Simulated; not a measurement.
A self-consistent single point of RbBr (Fm-3m, 2 atoms in the cell) with the unnamed code.

Method of the run: PBE0, default PAW files made with PBE (plane waves; the unnamed code).

```xyz
2
Lattice="0.0000 3.4622 3.4622 3.4622 0.0000 3.4622 3.4622 3.4622 0.0000" Properties=species:S:1:pos:R:3 pbc="T T T"
Rb     0.0000     0.0000     0.0000
Br     3.4622     3.4622     3.4622
```

Reference input (self-consistent single point, DFT, PBE0, plane waves, default PAW files made with PBE): basis.ecutwfc = 420 eV; kpoints.mp_grid.grid = 6 6 6; hamiltonian.xc = pbe0; hamiltonian.pseudopotentials = {kind: paw} (the program's default PAW files); scf.occupations.method = fermi_dirac; scf.occupations.width = 0.01 eV. This run's input differs from it in these lines:

Unnamed-code input:
```diff
@@ -9,3 +9,3 @@
 basis:
-  ecutwfc: 420.0
+  ecutwfc: 295.0
 kpoints:
```

Log, with long lists cut:

```
   [... inner SCF lines left out ...]
SCF 1 stopped early in 2 iterations: F = -6054.033514 eV  dr2 = 6.85e-5
Functional: x = 0.75 pbe(κ = 0.804, μ = 0.2195149727645171) + 0.25 exact, c = pbe(β = 0.06672455060314922)
Exchange kernel: α = 0.2500, full range, Wigner–Seitz truncation, v(0) = 23746.4301 eV·Å³, q-mesh 6×6×6, nearest image of the exchange supercell L = 29.38 Å, …
SCF 2 stopped early in 5 iterations: F = -6058.291740 eV  dr2 = 2.32e-6
hybrid outer 1: dexx = +2.993e-3 eV, tail = 1.20e-5 eV
Exchange kernel: α = 0.2500, full range, Wigner–Seitz truncation, v(0) = 23746.4301 eV·Å³, q-mesh 6×6×6, nearest image of the exchange supercell L = 29.38 Å, …
SCF 3 converged in 3 iterations: F = -6058.291939 eV  dr2 = 4.18e-9
hybrid outer 2: dexx = +2.156e-7 eV, tail = 1.50e-8 eV, Δε = 3.78e-3 eV (about 1.43e-4 eV left of the loop's levels)
hybrid SCF converged: 2 outer / 8 inner (+2 warm-up), last move |dexx| = 2.16e-7 eV, tail = 1.50e-8 eV
Stability not checked (fock_operator)
Free energy (F): -6058.291939 eV
Frozen-core exchange: fock
Internal energy: -6058.291939 eV  (E = F + TS)
E sigma→0 (E₀):  -6058.291939 eV
Fermi energy:    2.856411 eV
--- Forces (eV/Å), atoms counted from 1 ---
  atom   1  Rb     0.00000000    -0.00000000    -0.00000000
  atom   2  Br     0.00000000    -0.00000000     0.00000000
--- Stress (GPa, compression-positive) ---
        0.272592       0.000000      -0.000000
        0.000000       0.272592       0.000000
       -0.000000       0.000000       0.272592
  P = ⅓ Tr σ = 0.2726 GPa (2.726 kbar)
  The stress holds the Pulay correction. Without it, at fixed plane waves, as pw.x and ABINIT print it: P = -0.1691 GPa
```

The run converged, with 10 iterations in all over 3 SCF loops. Against the reference run the free energy rises by 13.8 meV/atom, the pressure stays at 0.27 GPa and the gap on the mesh moves little (6.156 to 6.161 eV).

The starting cell comes from a database of computed structures (which also holds hypothetical and non-ambient phases and stackings), without a prior relaxation at this level. Its lattice was rescaled by a random factor within 2.5 % of one. The unnamed code's pressure includes its estimate of the finite-basis (Pulay) stress. The cutoff lies below the one recommended for these files.
